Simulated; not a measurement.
Consider Re (space group R-3m, No. 166; a = 2.7534 Å, c = 19.9651 Å (hexagonal axes); a cell from a computed database, its experimental status unchecked; relaxed with 0.1 eV smearing). Axes: x lies along a and z along c of the hexagonal cell.

All numbers come from PBEsol, PAW, 420 eV (no SOC).

Before the change:

The shortest interatomic distance comes out as 2.727 Å.

It is then changed as follows: a pure shear with ε_yz = ε_zy = -0.0214, atoms relaxed at fixed cell.

Q: Predict the new stress and shortest interatomic distance.

A: The stress (xx, yy, zz, yz, xz, xy; compression positive) is (1.0, -0.2, 0.8, 7.0, 0.0, 0.0) GPa; the shortest interatomic distance falls by 0.049 Å (2.727 Å → 2.678 Å).

The cells carry an imposed strain or load. Whether these cells are dynamically stable was not tested. The final runs are not spin-polarised. This is not the structure that Re has at room temperature and ambient pressure.
